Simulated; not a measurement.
**TiAl: response to strain**

Take TiAl (space group P4/mmm, No. 123; relaxed with 0.1 eV smearing) as the base.

```
CELL_PARAMETERS angstrom
      2.81271     0.00000     0.00000
      0.00000     2.81271     0.00000
      0.00000     0.00000     4.06160
ATOMIC_POSITIONS crystal
  Ti 0.00000 0.00000 0.00000
  Al 0.50000 0.50000 0.50000
```

Strains are applied to the cell and any free atomic positions relax.

All numbers come from DFT with r2SCAN, PAW potentials and a 500 eV plane-wave cutoff, without spin-orbit coupling.

Candidates:
(a) isotropic strain +1.50 %
(b) isotropic strain +2.00 %
(c) isotropic strain +1.00 %

Notes on the quantities. energy relative to the base: free energy F.

Estimate the energy of each relative to the base, in meV/atom, and list them lowest first.

(c) isotropic strain +1.00 % (+5.3 meV/atom), (a) isotropic strain +1.50 % (+12 meV/atom), (b) isotropic strain +2.00 % (+21 meV/atom)

Whether these cells are dynamically stable was not tested. The final runs are not spin-polarised.
